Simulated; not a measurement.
The structure below was relaxed with r2SCAN/PAW, no spin-orbit coupling.

Space group Fm-3m (No. 225); a = 5.6830 Å, b = 5.6830 Å, c = 5.6830 Å, α = 90.00°, β = 90.00°, γ = 90.00°

```json
[
 {"atom": "P", "site": "4a", "symmetry": "m-3m", "x": "0.0000", "y": "0.0000", "z": "0.0000"},
 {"atom": "Y", "site": "4b", "symmetry": "m-3m", "x": "0.5000", "y": "0.5000", "z": "0.5000"}
]
```

### Question
Write out a cell with all atoms.

### Answer
```cif
data_P4Y4
_chemical_formula_sum 'P4 Y4'
_space_group_name_H-M_alt 'P 1'
_space_group_IT_number 1
_cell_length_a 5.68305
_cell_length_b 5.68305
_cell_length_c 5.68305
_cell_angle_alpha 90.000
_cell_angle_beta 90.000
_cell_angle_gamma 90.000
loop_
_space_group_symop_operation_xyz
  'x, y, z'
loop_
_atom_site_label
_atom_site_type_symbol
_atom_site_fract_x
_atom_site_fract_y
_atom_site_fract_z
_atom_site_occupancy
P1 P 0.00000 0.00000 0.00000 1
Y1 Y 0.50000 0.00000 0.00000 1
P2 P 0.00000 0.50000 0.50000 1
Y2 Y 0.50000 0.50000 0.50000 1
P3 P 0.50000 0.00000 0.50000 1
Y3 Y 0.00000 0.00000 0.50000 1
P4 P 0.50000 0.50000 0.00000 1
Y4 Y 0.00000 0.50000 0.00000 1
```
This is the conventional cell.

Swap products start from the parent's structure and symmetry; they can be hypothetical, and stability was not tested.
